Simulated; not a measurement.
**Zn(Se,O) alloys, zinc blende start, 16-atom cells**

Cells and atoms relaxed. Order is of the mixed sites (0 random, negative unlike neighbours favoured); cells of high symmetry are ordered arrangements. Cells 1 and 2 are one and the same arrangement, as are cells 3 and 4, so their agreement says nothing about the spread between arrangements. Sheared cells and those that changed their type are left out. Enthalpies are against end members in the zinc blende type. The zinc blende type need not be the stable form of ZnO, so that mixing against the stable forms can cost more.

Calculation: PBE (plane waves to 420 eV, PAW). Spin–orbit coupling is left out; PBE gaps are too small against experiment, so a gap near zero here doesn't show that the alloy is a metal.

```csv
site fractions,space group,order in the first shell,volume (Å³/atom),mixing enthalpy (meV a site of the first mixed sublattice),PBE gap (eV)
"(1) Se 0.625, O 0.375",R3m,-0.07,19.04,363,0.00
"(2) Se 0.625, O 0.375",R3m,-0.07,19.04,363,0.00
"(3) Se 0.875, O 0.125",F-43m,-0.14,21.91,147,0.02
"(4) Se 0.875, O 0.125",F-43m,-0.14,21.91,147,0.02
```
